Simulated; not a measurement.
The reference is Nb in the bcc (W type) structure (space group Im-3m, No. 229; a = 3.273 Å; relaxed with 0.1 eV smearing). Axes: x, y, z lie along the cube axes.

Computed with PBEsol, PAW, 420 eV (no SOC).

Strains are applied to the cell and any free atomic positions relax; under biaxial strain the out-of-plane vector relaxes too.

One change was made to it. Results:

| quantity | base | after |
|---|---|---|
| volume per atom | 17.53 Å³ | 17.38 Å³ |
| energy relative to the base (free energy F) | 0 meV/atom | +6.0 meV/atom |

### Question
Which of these changes matches the shifts?
A) isotropic strain −1.37 %
B) biaxial strain −2.34 %, plane normal [111], relaxed out of plane
C) isotropic strain −3.69 %

### Answer
B, biaxial strain −2.34 %, plane normal [111], relaxed out of plane. For comparison, the energy relative to the base in the other runs: isotropic strain −1.37 % gives +17 meV/atom; isotropic strain −3.69 % gives +134 meV/atom.

Stability against distortions was not tested. The base started in P-1 and relaxed to Im-3m at this level. All final runs are without spin polarisation.
